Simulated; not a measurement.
A self-consistent single point of ZrSe₂ (P-3m1, 3 atoms in the cell) with the unnamed code.

Computed with PBE0, default PAW files made with PBE (plane waves; the unnamed code).

```
ZrSe2
1.0
    3.88356     0.00000     0.00000
   -1.94178     3.36326     0.00000
    0.00000     0.00000     6.52151
Zr Se
1 2
Direct
  0.00000   0.00000   0.00000
  0.66667   0.33333   0.75588
  0.33333   0.66667   0.24412
```

Reference input (self-consistent single point, DFT, HSE06, plane waves, default PAW files made with PBE): basis.ecutwfc = 30.9 Ry; kpoints.mp_grid.grid = 6 6 3; hamiltonian.xc = hse06; hamiltonian.pseudopotentials = {kind: paw} (the program's default PAW files); scf.occupations.method = fermi_dirac; scf.occupations.width = 0.0037 Ry. This run's input differs from it in these lines:

Unnamed-code input:
```diff
@@ -14,3 +14,3 @@
 hamiltonian:
-  xc: hse06
+  xc: pbe0
   pseudopotentials: { kind: paw }
```

Log, with long lists cut:

```
   [... inner SCF lines left out ...]
SCF 1 stopped early in 4 iterations: F = -15126.006701 eV  dr2 = 1.84e-5
Functional: x = 0.75 pbe(κ = 0.804, μ = 0.2195149727645171) + 0.25 exact, c = pbe(β = 0.06672455060314922)
Exchange kernel: α = 0.2500, full range, Wigner–Seitz truncation, v(0) = 15107.2993 eV·Å³, q-mesh 6×6×3, nearest image of the exchange supercell L = 19.56 Å, …
SCF 2 stopped early in 7 iterations: F = -15131.162389 eV  dr2 = 9.00e-6
hybrid outer 1: dexx = +2.681e-2 eV, tail = 1.67e-4 eV
   [... lines left out ...]
hybrid outer 2: dexx = +5.671e-6 eV, tail = 1.03e-7 eV, Δε = 2.30e-3 eV (about 1.01e-4 eV left of the loop's levels), ΔF = 1.18e-2 eV/Å (tail 2.17e-3)
Exchange kernel: α = 0.2500, full range, Wigner–Seitz truncation, v(0) = 15107.2993 eV·Å³, q-mesh 6×6×3, nearest image of the exchange supercell L = 19.56 Å, …
SCF 4 converged in 2 iterations: F = -15131.162831 eV  dr2 = 3.82e-10
hybrid outer 3: dexx = +1.227e-9 eV, tail = 8.54e-10 eV, Δε = 8.69e-5 eV (about 1.73e-5 eV left of the loop's levels), ΔF = 3.21e-4 eV/Å (tail 2.70e-4)
hybrid SCF converged: 3 outer / 16 inner (+4 warm-up), last move |dexx| = 1.23e-9 eV, tail = 8.54e-10 eV
Stability not checked (fock_operator)
Free energy (F): -15131.162831 eV
Frozen-core exchange: fock
Internal energy: -15131.162831 eV  (E = F + TS)
E sigma→0 (E₀):  -15131.162831 eV
Fermi energy:    7.476495 eV
--- Forces (eV/Å), atoms counted from 1 ---
  atom   1  Zr    -0.00000000     0.00000000     0.00000000
  atom   2  Se     0.00000000     0.00000000     0.69572747
  atom   3  Se    -0.00000000    -0.00000000    -0.69572747
--- Stress (GPa, compression-positive) ---
       -4.844127       0.000000      -0.000000
        0.000000      -4.844127      -0.000000
       -0.000000      -0.000000      -3.821933
  P = ⅓ Tr σ = -4.5034 GPa (-45.034 kbar)
  The stress holds the Pulay correction. Without it, at fixed plane waves, as pw.x and ABINIT print it: P = -4.5239 GPa
```

The run converged, with 20 iterations in all over 4 SCF loops. 

The starting cell comes from a database of computed structures (which also holds hypothetical and non-ambient phases and stackings), without a prior relaxation at this level. Its lattice was rescaled by a random factor within 2.5 % of one. With a pressure of about -5 GPa the cell is away from its equilibrium volume at this level. The unnamed code's pressure includes its estimate of the finite-basis (Pulay) stress.

Cost on one core of a shared machine: roughly 2 min.
